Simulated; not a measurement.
Cell and atoms of amorphous carbon (C100):

```xyz
100
Lattice="9.8326 0.0000 0.0000 0.0000 9.8326 0.0000 0.0000 0.0000 9.8326" Properties=species:S:1:pos:R:3 pbc="T T T"
C      0.6337     3.1600     3.5850
C      0.2175     4.4241     2.6887
C      0.6220     0.0065     0.8500
C      3.1482     2.7212     6.1794
C      2.3546     4.2603     1.5630
C      7.3495     6.4648     3.8016
C      5.5671     3.0996     0.5614
C      9.0472     4.4415     8.7800
C      0.8444     4.7558     1.3405
C      3.3971     8.1731     4.0707
C      0.0409     3.8450     0.1116
C      7.4712     6.3067     6.9543
C      9.3164     9.1659     7.4728
C      3.4551     2.0661     7.4114
C      9.3415     1.2521     4.4539
C      2.8385     1.9213     3.5998
C      4.4661     1.0523     7.6667
C      0.8202     6.4039     1.4820
C      2.7745     6.9389     9.5743
C      3.2110     0.4506     9.6623
C      9.6607     5.7894     8.2519
C      8.5022     1.4576     6.9166
C      4.4938     8.5513     8.7590
C      0.1927     8.2547     3.5551
C      8.1996     0.9425     9.1458
C      4.3427     6.3281     7.7661
C      0.2544     2.5409     0.3628
C      9.1366     9.6084     1.3790
C      8.8360     8.9937     2.6143
C      8.1459     0.4907     0.6579
C      2.7514     9.3722     3.8501
C      2.8984     4.5977     9.0661
C      7.0549     7.4460     4.6597
C      7.2765     1.9446     8.9115
C      8.0180     3.9742     7.8853
C      0.7533     5.2500     7.1788
C      6.8940     0.8023     2.6011
C      4.0461     4.9157     5.4891
C      9.6178     6.9934     5.9755
C      7.4757     2.4731     7.4990
C      4.1569     3.4132     5.2330
C      0.2543     7.0853     9.0334
C      8.5511     4.4331     2.8820
C      7.0909     1.1585     1.2713
C      6.7869     8.7687     4.0875
C      1.8443     3.3751     6.0210
C      5.6070     9.4482     6.0379
C      0.5175     6.8264     2.8080
C      0.8390     5.1700     4.7948
C      9.3806     7.9085     8.1704
C      8.8475     6.7920     7.3253
C      5.7553     8.1020     6.6545
C      1.2911     7.2668     0.3347
C      3.3013     4.2016     0.5865
C      4.2588     0.1703     8.7200
C      6.0025     1.6964     3.3314
C      2.3064     1.5029     9.5471
C      3.8487     7.1021     4.4260
C      7.4410     5.3496     3.0883
C      7.5085     9.3658     3.0590
C      6.5755     3.1181     3.2630
C      3.5379     8.0658     9.6845
C      1.5067     4.1006     7.1830
C      1.4623     1.9281     3.3812
C      8.0592     3.2163     3.4195
C      4.7177     4.0231     1.0106
C      5.0696     4.8550     2.2065
C      5.4865     0.8798     6.6727
C      1.0130     1.4157     0.4387
C      1.1845     3.8263     4.8394
C      9.1222     2.5390     3.9346
C      6.6807     7.2346     6.0889
C      9.6068     8.1292     5.1676
C      1.3233     9.3620     3.6994
C      5.7538     9.5302     4.6303
C      2.1466     3.7161     8.3743
C      5.0342     0.8414     3.9830
C      4.9394     7.6530     7.7813
C      5.6040     3.2843     5.9510
C      3.2823     5.9706     8.6838
C      8.8249     0.5630     7.9448
C      6.2022     2.2077     6.5137
C      9.3041     9.2525     6.0379
C      1.4984     8.7855     0.7025
C      0.7321     0.8041     3.7869
C      8.9025     0.7671     5.6826
C      7.1719     4.9801     7.2035
C      4.0368     5.2206     3.0381
C      3.0354     4.1818     2.9022
C      0.5645     5.8563     5.9495
C      2.5330     2.3329     8.4826
C      5.8770     4.5543     6.6690
C      2.8239     9.1148     0.4398
C      0.4884     5.5995     3.5270
C      3.5621     0.7603     3.8867
C      6.5193     2.1924     0.3100
C      3.4469     3.1894     3.7842
C      4.0531     5.7403     4.4110
C      6.2645     4.4326     2.8904
C      4.7381     5.3215     6.7395
```

These are PBE-D3(BJ), scalar-relativistic without spin-orbit coupling (plane waves to 420 eV, PAW) values and carry that method's errors.

Preparation: random packing, a CHGNet melt and quench, and a DFT relaxation. The hot cell started wider than the set density and was brought back towards it in steps. It is the lowest in DFT energy of 2 quenches. It is a model cell: composition and starting density were chosen by hand, and all elements were melted together. The geometry includes D3(BJ) dispersion. Its density started from a set value of 2.12 and ended at 2.10 g/cm³. The simulated quench (nominally 820 K/ps over its main leg) is rapid and tends to freeze in more defects than a deposited or slowly cooled glass has. One small periodic cell is one sample of the glass; other quenches scatter about these values. The volume was free in the relaxation, at fixed shape. Stress components on the final sampling reach 5.0 GPa. On a 2×2×2 Γ-centred mesh force components of up to 0.22 eV/Å stay, since the relaxation ran on one k-point at (1/4, 1/4, 1/4).

Bonds are counted up to C-C 1.82 Å.

Question: Give the coordination numbers, mean bond lengths and angles.

Answer: 
```
Quantity                                               Result
----------------------  -------------------------------------
Mean coordination of C   3.04 (5 with 2, 86 with 3, 9 with 4)
Mean C-C bond           1.457 Å (spread 0.083 Å, 152 counted)
Bond angle at C                     mean 118.1°, spread 12.0°
```

Question: Which atoms depart from the most common coordination of their element?

Answer: C1 has 4 (C64 1.50 Å, C71 1.52 Å, C70 1.52 Å, C2 1.60 Å); C2 has 4 (C94 1.47 Å, C43 1.51 Å, C9 1.52 Å, C1 1.60 Å); C6 has 2 (C59 1.33 Å, C33 1.34 Å); C7 has 2 (C66 1.33 Å, C96 1.34 Å); C9 has 4 (C2 1.52 Å, C5 1.60 Å, C18 1.65 Å, C11 1.73 Å); C10 has 2 (C58 1.22 Å, C31 1.38 Å); C21 has 4 (C36 1.52 Å, C8 1.57 Å, C42 1.57 Å, C51 1.59 Å); C24 has 4 (C74 1.59 Å, C48 1.64 Å, C73 1.67 Å, C29 1.69 Å); C27 has 2 (C11 1.35 Å, C69 1.36 Å); C40 has 4 (C34 1.52 Å, C22 1.56 Å, C82 1.63 Å, C35 1.64 Å); C41 has 4 (C38 1.53 Å, C4 1.55 Å, C79 1.62 Å, C97 1.63 Å); C51 has 4 (C50 1.50 Å, C12 1.51 Å, C39 1.57 Å, C21 1.59 Å); C53 has 4 (C18 1.51 Å, C42 1.55 Å, C84 1.58 Å, C19 1.63 Å); C58 has 2 (C10 1.22 Å, C98 1.38 Å).
